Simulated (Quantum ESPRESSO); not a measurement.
Quantum ESPRESSO run on a (110) slab of Fe (cut from a parent of space group no. 229; 3 atoms in the cell): self-consistent single point.

Computed with PBE, PSlibrary PAW (PBE) pseudopotentials (plane waves; Quantum ESPRESSO).

```yaml
crystal:
  lattice:
    - [2.47804, 0.00000, 0.00000]
    - [-3.30405, 2.33631, 0.00000]
    - [0.00000, 0.00000, 18.04659]
  atoms:
    - { symbol: Fe, position: [0.00000, 0.75000, 0.38788], spin: 4.0 }
    - { symbol: Fe, position: [0.00000, 0.25000, 0.50000], spin: 4.0 }
    - { symbol: Fe, position: [0.00000, 0.75000, 0.61211], spin: 4.0 }
```
(The spins are starting values, not results.)

Reference input (self-consistent single point, DFT, PBE, plane waves, PSlibrary PAW (PBE) pseudopotentials): ecutwfc = 55 Ry; ecutrho = 330 Ry; occupations = smearing; smearing = gaussian; degauss = 0.0073499 Ry; nspin = 2; potentials = {Fe: Fe.pbe-n-kjpaw_psl.1.0.0.UPF}; K_POINTS = automatic 10 10 1 0 0 0; conv_thr = 1e-10 Ry; mixing_beta = 0.3. This run's input differs from it in these lines:

```diff
@@ -12,4 +12,4 @@
     ntyp = 1,
-    ecutwfc = 55,
-    ecutrho = 330,
+    ecutwfc = 47,
+    ecutrho = 282,
     occupations = 'smearing',
```

Output (repeated stretches shortened):

```
     Self-consistent Calculation

     iteration #  1     ecut=    47.00 Ry     beta= 0.30

---- Real-time Memory Report at c_bands before calling an iterative solver
           237 MiB given to the printing process from OS
           158 MiB allocation reported by mallinfo(arena+hblkhd)
------------------

     negative rho (up, down):  1.454E-05 5.499E-07

     total energy              =    -424.79980118 Ry
     estimated scf accuracy    <       0.66735884 Ry

     total magnetization       =     7.44 Bohr mag/cell
     absolute magnetization    =     7.44 Bohr mag/cell

     iteration #  2     ecut=    47.00 Ry     beta= 0.30

   [... lines left out ...]
     absolute magnetization    =     7.37 Bohr mag/cell

     iteration # 40     ecut=    47.00 Ry     beta= 0.30

---- Real-time Memory Report at c_bands before calling an iterative solver
           373 MiB given to the printing process from OS
           200 MiB allocation reported by mallinfo(arena+hblkhd)
------------------

     negative rho (up, down):  4.989E-05 7.921E-06

     Magnetic moment per site  (integrated on atomic sphere of radius R)
     atom   1 (R=0.412)  charge=  6.3776  magn=  2.4419
     atom   2 (R=0.412)  charge=  6.4554  magn=  2.1679
     atom   3 (R=0.412)  charge=  6.3776  magn=  2.4419
     End of self-consistent calculation

     the Fermi energy is     1.3890 ev

!    total energy              =    -425.13791467 Ry
     estimated scf accuracy    <          6.8E-11 Ry
     smearing contrib. (-TS)   =      -0.00090174 Ry
     internal energy E=F+TS    =    -425.13701293 Ry

      -> PAW hartree energy AE =     126.49205505 Ry
      -> PAW hartree energy PS =    -126.32315005 Ry
      -> PAW xc energy AE      =    -334.85473828 Ry
      -> PAW xc energy PS      =      91.90189300 Ry
      -> total E_H with PAW    =     468.79651378 Ry
      -> total E_XC with PAW   =    -335.33879085 Ry

     total magnetization       =     6.90 Bohr mag/cell
     absolute magnetization    =     7.37 Bohr mag/cell

     convergence has been achieved in  40 iterations

     negative rho (up, down):  4.989E-05 7.921E-06

   [... lines left out ...]
     Total force =     0.024508     Total SCF correction =     0.000002
   [... lines left out ...]

     negative rho (up, down):  4.989E-05 7.921E-06
          total   stress  (Ry/bohr**3)                   (kbar)     P=      -39.94
  -0.00027720  -0.00005600   0.00000000          -40.78       -8.24        0.00
  -0.00005600  -0.00031680   0.00000000           -8.24      -46.60        0.00
   0.00000000   0.00000000  -0.00022045            0.00        0.00      -32.43

   JOB DONE.
```

The run converged in 40 iterations. Against the reference run the free energy goes up by 14.7 meV/atom, the largest force hardly changes (0.447 to 0.446 eV/Å) and the size of the net moment stays at 2.30 μB/atom. The full log also holds: “c_bands:  3 eigenvalues not converged”.

The starting cell has typed, rounded lattice constants, without a prior relaxation at this level. The slab is cut from that crystal, and its faces are unrelaxed. Its lattice was rescaled by up to half a per cent. The magnetic order is the one reached from the typed start; others were not searched systematically.

Cost on one core of a shared machine: roughly 9 min.
